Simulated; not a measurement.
# ZrCl4 on Si(111):H with two OH

Model: Si(111) 1x1 surface, 6 top atoms, 3 bilayers, bottom bilayer H-capped and fixed, every top atom capped by H; cell 11.5 x 6.6 Å; two neighbouring H replaced by OH; about 7 Å thick over the host's atoms, 18 atoms held. Level of theory: PBE-D3(BJ) (plane waves to 420 eV, PAW). Sampling: 1x2x1 k points. The slab states were run without spin polarisation. Slab thickness, cell and mesh are as stated and are not converged limits. Each barrier is the saddle point's height over the relaxed start (climbing-image NEB, finished by a saddle search where needed); no vibrational corrections are included. The saddle order is not shown. The ends were relaxed from one prepared geometry each.

| step | adsorption (eV) | barrier (eV) | reaction energy (eV) | product desorption (eV) | outcome |
|---|---|---|---|---|---|
| the surface fragment of ZrCl4 exchanges a second ligand with a neighbouring O-H group, starting from the surface left by an earlier step (ZrCl4 exchanges a ligand with a surface O-H group and HCl forms), after HCl has left | - | - | 0.43 | 0.26 | the path is no single step: it dips on the way, to -0.06 eV and -0.08 eV against the start (images of the band, not relaxed states; only the highest image climbs, so other tops are lower bounds), and its highest point lies 0.47 eV over the start, 0.55 eV over the lowest state before it and 0.04 eV over the lowest state after it; reaction energy between the relaxed ends +0.43 eV |
| H2O attacks the fragment of ZrCl4 (twice exchanged) and HCl forms, starting from the surface left by an earlier step (the surface fragment of ZrCl4 exchanges a second ligand with a neighbouring O-H group), after HCl has left | -0.88 | - | 0.70 | 0.28 | the path climbs gradually before the sharp rise of the step itself: its top lies 0.76 eV over the relaxed start, the energy is near +0.31 eV before the rise and +0.72 eV after the fall, and the fully relaxed end lies at +0.70 eV |

Negative energies mean that energy is released. Adsorption energies are against the free molecule and the surface state that the step starts from.

Tried once and not found as planned:
- H2O attacks the fragment of ZrCl4 (once exchanged) and HCl forms: the geometry prepared as its product went back to the bonding of the start, in another arrangement that lies 0.25 eV below the relaxed start. That start was thus not the lowest state of the adsorbed H2O.
